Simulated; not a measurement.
The reference is an 8-atom supercell of CdTe in the zinc blende structure (space group F-43m, No. 216) at its relaxed geometry.

```
CELL_PARAMETERS angstrom
     -6.55762     0.00000     0.00000
      0.00000     0.00000     6.55762
      0.00000     6.55762     0.00000
ATOMIC_POSITIONS crystal
  Te 0.25000 0.75000 0.75000
  Te 0.75000 0.75000 0.25000
  Te 0.75000 0.25000 0.75000
  Te 0.25000 0.25000 0.25000
  Cd 0.00000 0.00000 0.00000
  Cd 0.50000 0.00000 0.50000
  Cd 0.50000 0.50000 0.00000
  Cd 0.00000 0.50000 0.50000
```

All numbers come from Kohn–Sham DFT with the r2SCAN functional, run with PAW and 500 eV plane waves, scalar-relativistic without spin-orbit coupling.

One neutral defect a cell, atoms relaxed at fixed cell.

One change was made to it. Results:

The pressure goes from zero to -2.9 GPa; the largest displacement of a host atom from its site in the perfect cell amounts to 0.17 Å.

### Question
Name the change that was made.
A) Cd interstitial (started 2.84 Å from the nearest host atom)
B) Si on a Te site
C) Te on a Cd site (antisite)
D) S on a Te site

### Answer
D, S on a Te site. For comparison, the pressure in the other runs: Te on a Cd site (antisite) gives 1.1 GPa; Cd interstitial (started 2.84 Å from the nearest host atom) gives 4.8 GPa; Si on a Te site gives -2.0 GPa.

In so small a cell the defect repeats every few ångströms: this is an ordered compound, not a dilute defect. The mesh was chosen for an insulator and is coarse for any defect cell without a gap. Seeded moments were not kept for S on a Te site, Te on a Cd site (antisite) and Cd interstitial (started 2.84 Å from the nearest host atom).
